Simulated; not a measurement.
Mo on the P site in MoP (P-6m2). Level of theory: PBE, PAW (plane waves to 420 eV).

Input file:

Input:
```yaml
crystal:
  lattice:
    - [9.72167358, 0.0, 0.0]
    - [0.0, 11.22562172, 0.0]
    - [0.0, 0.0, 9.58711581]
  atoms:
    - { symbol: Mo, position: [0.0, -0.0109336333, -0.0046006159] }
    - { symbol: Mo, position: [0.1767974929, 0.2558265395, -0.0051950527] }
    - { symbol: Mo, position: [0.0, 0.1675559558, 0.1666666667] }
    - { symbol: P, position: [0.1664472591, 0.4174516057, 0.1666666667] }
    - { symbol: Mo, position: [0.0, -0.0109336333, 0.3379339493] }
    - { symbol: Mo, position: [0.1767974929, 0.2558265395, 0.3385283861] }
    - { symbol: P, position: [0.0, 0.1663275821, 0.4936320261] }
    - { symbol: P, position: [0.1672251076, 0.419401414, 0.5029505269] }
    - { symbol: Mo, position: [0.0, 0.000457708, 0.6666666667] }
    - { symbol: Mo, position: [0.1655426799, 0.249756024, 0.6666666667] }
    - { symbol: P, position: [0.0, 0.1663275821, 0.8397013073] }
    - { symbol: P, position: [0.1672251076, 0.419401414, 0.8303828065] }
    - { symbol: Mo, position: [0.0, 0.5005975108, -0.0004979471] }
    - { symbol: Mo, position: [0.1676749797, 0.7496118668, 0.0001388921] }
    - { symbol: P, position: [0.0, 0.6665724964, 0.1666666667] }
    - { symbol: P, position: [0.1672615507, 0.9162218179, 0.1666666667] }
    - { symbol: Mo, position: [0.0, 0.5005975108, 0.3338312804] }
    - { symbol: Mo, position: [0.1676749797, 0.7496118668, 0.3331944413] }
    - { symbol: P, position: [0.0, 0.6677253557, 0.4995925461] }
    - { symbol: P, position: [0.1684745963, 0.9149244016, 0.5024671273] }
    - { symbol: Mo, position: [0.0, 0.5018955358, 0.6666666667] }
    - { symbol: Mo, position: [0.1678347954, 0.748896237, 0.6666666667] }
    - { symbol: P, position: [0.0, 0.6677253557, 0.8337407872] }
    - { symbol: P, position: [0.1684745963, 0.9149244016, 0.830866206] }
    - { symbol: Mo, position: [0.3334822515, 0.0001436823, -0.0004069511] }
    - { symbol: Mo, position: [0.5, 0.2485369004, -0.0003852077] }
    - { symbol: P, position: [0.3329489154, 0.1668984538, 0.1666666667] }
    - { symbol: P, position: [0.5, 0.4154122973, 0.1666666667] }
    - { symbol: Mo, position: [0.3334822515, 0.0001436823, 0.3337402845] }
    - { symbol: Mo, position: [0.5, 0.2485369004, 0.333718541] }
    - { symbol: P, position: [0.3347859924, 0.1656090563, 0.5031326057] }
    - { symbol: P, position: [0.5, 0.4163494125, 0.4999359965] }
    - { symbol: Mo, position: [0.3342146277, -0.0014537597, 0.6666666667] }
    - { symbol: Mo, position: [0.5, 0.2499921062, 0.6666666667] }
    - { symbol: P, position: [0.3347859924, 0.1656090563, 0.8302007277] }
    - { symbol: P, position: [0.5, 0.4163494125, 0.8333973368] }
    - { symbol: Mo, position: [0.3335346199, 0.4999459128, 0.0000560361] }
    - { symbol: Mo, position: [0.5, 0.7508035654, 0.0005158214] }
    - { symbol: P, position: [0.3339789291, 0.6663004103, 0.1666666667] }
    - { symbol: P, position: [0.5, 0.9180646378, 0.1666666667] }
    - { symbol: Mo, position: [0.3335346199, 0.4999459128, 0.3332772972] }
    - { symbol: Mo, position: [0.5, 0.7508035654, 0.3328175119] }
    - { symbol: P, position: [0.3342905678, 0.6666469503, 0.4989115926] }
    - { symbol: P, position: [0.5, 0.9160306442, 0.4989556532] }
    - { symbol: Mo, position: [0.3348254327, 0.5014140527, 0.6666666667] }
    - { symbol: Mo, position: [0.5, 0.749765009, 0.6666666667] }
    - { symbol: P, position: [0.3342905678, 0.6666469503, 0.8344217407] }
    - { symbol: P, position: [0.5, 0.9160306442, 0.8343776801] }
    - { symbol: Mo, position: [0.6665177485, 0.0001436823, -0.0004069511] }
    - { symbol: Mo, position: [0.8232025071, 0.2558265395, -0.0051950527] }
    - { symbol: P, position: [0.6670510846, 0.1668984538, 0.1666666667] }
    - { symbol: P, position: [0.8335527409, 0.4174516057, 0.1666666667] }
    - { symbol: Mo, position: [0.6665177485, 0.0001436823, 0.3337402845] }
    - { symbol: Mo, position: [0.8232025071, 0.2558265395, 0.3385283861] }
    - { symbol: P, position: [0.6652140076, 0.1656090563, 0.5031326057] }
    - { symbol: P, position: [0.8327748924, 0.419401414, 0.5029505269] }
    - { symbol: Mo, position: [0.6657853723, -0.0014537597, 0.6666666667] }
    - { symbol: Mo, position: [0.8344573201, 0.249756024, 0.6666666667] }
    - { symbol: P, position: [0.6652140076, 0.1656090563, 0.8302007277] }
    - { symbol: P, position: [0.8327748924, 0.419401414, 0.8303828065] }
    - { symbol: Mo, position: [0.6664653801, 0.4999459128, 0.0000560361] }
    - { symbol: Mo, position: [0.8323250203, 0.7496118668, 0.0001388921] }
    - { symbol: P, position: [0.6660210709, 0.6663004103, 0.1666666667] }
    - { symbol: P, position: [0.8327384493, 0.9162218179, 0.1666666667] }
    - { symbol: Mo, position: [0.6664653801, 0.4999459128, 0.3332772972] }
    - { symbol: Mo, position: [0.8323250203, 0.7496118668, 0.3331944413] }
    - { symbol: P, position: [0.6657094322, 0.6666469503, 0.4989115926] }
    - { symbol: P, position: [0.8315254037, 0.9149244016, 0.5024671273] }
    - { symbol: Mo, position: [0.6651745673, 0.5014140527, 0.6666666667] }
    - { symbol: Mo, position: [0.8321652046, 0.748896237, 0.6666666667] }
    - { symbol: P, position: [0.6657094322, 0.6666469503, 0.8344217407] }
    - { symbol: P, position: [0.8315254037, 0.9149244016, 0.830866206] }
  host:
    repeats: [3, 2, 3]
    atoms:
      - { symbol: Mo, position: [0.0, 0.0, 0.0] }
      - { symbol: Mo, position: [0.5, 0.5, 0.0] }
      - { symbol: P, position: [0.0, 0.3333333, 0.5] }
      - { symbol: P, position: [0.5, 0.8333333, 0.5] }
basis:
  ecutwfc: 420
  ecutrho_ratio: 4
  xc_grid: 2
kpoints:
  mp_grid: { grid: [4, 3, 4], shift: [0.5, 0.0, 0.5] }
hamiltonian:
  xc: pbe
  dispersion: none
  pseudopotentials: { kind: paw }
scf:
  n_extra_bands: 79
  occupations: { method: fermi_dirac, width: 0.05 }
checkpoint:
  read: qp0m0.run
  write: qp0m0.mesh.run
  write_every: 1000
  write_wavefunctions: false
output:
  forces: true
  eigenvalues: true
  eigenstates:
    kpoints:
      - [0.0, 0.0, 0.0]
    e_range: [-1.0, 1.0]
    localisation: true
```

Program output, shortened and rounded:

```
WARN dft: RAYON_NUM_THREADS=8 ignored (pool sized by the plan → 8); use --threads N
Pseudopotentials: kind: paw
Pseudopotential: Mo, paw, valence charge 14
Pseudopotential: P, paw, valence charge 5
Functional definition: PBE
Crystal: 72 atoms, lattice volume = 1046.259 Å³
Basis set: ecut = 420 eV, 20437 PW (Γ), exchange–correlation on 144×160×144 points (8 copies of the dense FFT grid, shifted against one another)
Bands: 426, of which v1, the nominal top of the filled ones, is band 347 counted from 1 (346 counted from 0)
Symmetry: 4 space group operations
Space group: Pmm2 (ITA 25), of the structure as read, at distance tolerance 1.0e-4 Å
k-points: 8 of 48 (time reversal used)
Initial density: read from a saved state, or passed on in memory by an earlier SCF of this step, an earlier step, the calling program or the single point that …
Stability of the state it starts from, as read at its close in the unpolarized treatment …
Initial wavefunctions: pseudopotential atomic-orbital guess
Eigensolver: davidson
Functional: x = pbe(κ = 0.804, μ = 0.219515), c = pbe(β = 0.066725)
iter 1 solved again at ethr=4.76e-8 eV; its pass at ethr=3.10e-3 eV (dr2=3.30e-4 eV) is discarded
SCF iter   1: F=—  HF=-209865.789845 eV  |F-HF|=—  |Δ(HF+E_count)|=         —  Δρ=4.96e-7  dr2=2.20e-9  ethr=4.76e-8  ⟨swp⟩=4.0  Hψ=23789  notcnv=0
all-band conjugate gradients solve this SCF's bands
preconditioner: auto → Kerker (q_TF=auto, 2.547 Å⁻¹)
SCF iter   2: F=—  HF=-209865.789817 eV  |F-HF|=—  |Δ(HF+E_count)|=   2.76e-5  Δρ=2.21e-7  dr2=4.22e-10  ethr=1.00e-12  ⟨swp⟩=3.6  Hψ=8518  notcnv=0
iter 3 did not close the SCF: its close was put off for the readings that it lacked (scf_convergence_deferred on its scf_iter line)
SCF iter   3: F=-209865.789817 eV  HF=-209865.789817 eV  |F-HF|=1.75e-10  |Δ(HF+E_count)|=  8.73e-11  Δρ=1.49e-7  dr2=1.89e-10  ethr=1.00e-12  ⟨swp⟩=1.0  Hψ=3408  notcnv=0
iter 4 did not close the SCF: its close was put off for the readings that it lacked (scf_convergence_deferred on its scf_iter line)
SCF iter   4: F=-209865.789817 eV  HF=-209865.789817 eV  |F-HF|=0.00e0  |Δ(HF+E_count)|=  2.91e-11  Δρ=7.60e-8  dr2=5.03e-11  ethr=1.00e-12  ⟨swp⟩=1.0  Hψ=3408  notcnv=0
iter 5 did not close the SCF: its close was put off for the readings that it lacked (scf_convergence_deferred on its scf_iter line)
SCF iter   5: F=-209865.789817 eV  HF=-209865.789817 eV  |F-HF|=2.91e-11  |Δ(HF+E_count)|=    0.00e0  Δρ=6.22e-8  dr2=3.49e-11  ethr=1.00e-12  ⟨swp⟩=1.0  Hψ=3408  notcnv=0
iter 6 did not close the SCF: its close was put off for the readings that it lacked (scf_convergence_deferred on its scf_iter line)
SCF iter   6: F=-209865.789817 eV  HF=-209865.789817 eV  |F-HF|=2.91e-11  |Δ(HF+E_count)|=  2.91e-11  Δρ=5.17e-8  dr2=2.37e-11  ethr=1.00e-12  ⟨swp⟩=1.0  Hψ=3408  notcnv=0
SCF iter   7: F=-209865.789817 eV  HF=-209865.789817 eV  |F-HF|=2.91e-11  |Δ(HF+E_count)|=  2.91e-11  Δρ=3.35e-8  dr2=9.87e-12  ethr=1.00e-12  ⟨swp⟩=1.2  Hψ=7043  notcnv=0
SCF 1 converged in 7 iterations: F = -209865.789817 eV  dr2 = 9.87e-12
NSCF: frozen V_eff on 1 k-points
SCF converged after 7 iterations
Stability not checked: this state was not tested for a lower state beside it, because too few of the mixer's solves of this state at the end of the SCF gave a …
Free energy (F): -209865.789817 eV
Harris-Foulkes:  -209865.789817 eV  (|F-HF|=2.91e-11)
Internal energy: -209865.568971 eV  (E = F + TS)
E sigma→0 (E₀):  -209865.679394 eV
Entropy (-TS):   -0.220847 eV (-3.067 meV/atom)
Fermi energy:    17.164279 eV
--- Per-component energies (eV) ---
  E_band       = -2449.534880
  E_kinetic    = 18982.894696
  E_local      = -38211.100697  (includes V_loc(G=0)·N_el)
  E_nonlocal   = 6460.344061
  E_hartree    = 13315.679054
  E_xc         = -9024.670133
  E_vxc        = -10714.045388  (∫ρ·V_xc dr)
  E_paw        = -138382.781626  (= ΣΔE_a)
  E_vpaw       = -5598.987721  (= ΣTr[D̂ρ^β])
  E_aug_tail   = 0.001922  (compensation charges beyond the density's cutoff)
  E_ewald      = -63005.936246
  E_smearing   = -0.220847  (= −TS)
  E_closure    = -0.000000  (closes the sum)
  Σ components = -209865.789817   (vs F -209865.789817, Δ=0.00e0)
  [band-id]    e_kinetic+e_local+e_nonlocal+2·e_hartree+e_vxc+e_vpaw+e_augmentation_tail = -2449.535021   (vs E_band -2449.534880, Δ=-1.41e-4)
--- Band table (eV; the first three rows and the last of 8) ---
  k-point 0: bands = [bands 336 to 357 of 426] ["16.6518", "16.6962", "16.7426", "16.7745", "16.8088", "16.8494", "16.9089", "16.9351", "16.9424", "16.9776", "17.0179", "17.0410", "17.1497", "17.1931", "17.2905", "17.3973", "17.4626", "17.4989", "17.5422", "17.6041", "17.6801", "17.7072"]
  k-point 1: bands = [bands 336 to 357 of 426] ["16.6274", "16.6494", "16.6716", "16.7003", "16.7368", "16.8119", "16.8540", "16.8802", "16.9465", "16.9696", "17.0742", "17.1766", "17.3164", "17.3487", "17.3637", "17.4791", "17.4900", "17.6059", "17.6427", "17.7186", "17.7435", "17.7626"]
  k-point 2: bands = [bands 336 to 357 of 426] ["16.6890", "16.7079", "16.7454", "16.7775", "16.8139", "16.8602", "16.8795", "16.9048", "16.9481", "16.9945", "17.0642", "17.1147", "17.2139", "17.2374", "17.2838", "17.3379", "17.4171", "17.4494", "17.5221", "17.5965", "17.6742", "17.6989"]
  k-point 7: bands = [bands 336 to 357 of 426] ["16.4916", "16.5428", "16.6190", "16.6611", "16.6975", "16.7273", "16.7833", "16.9430", "16.9947", "17.1474", "17.1894", "17.2867", "17.3576", "17.4047", "17.5185", "17.6068", "17.6626", "17.6788", "17.7590", "17.7846", "17.8912", "17.9433"]
```
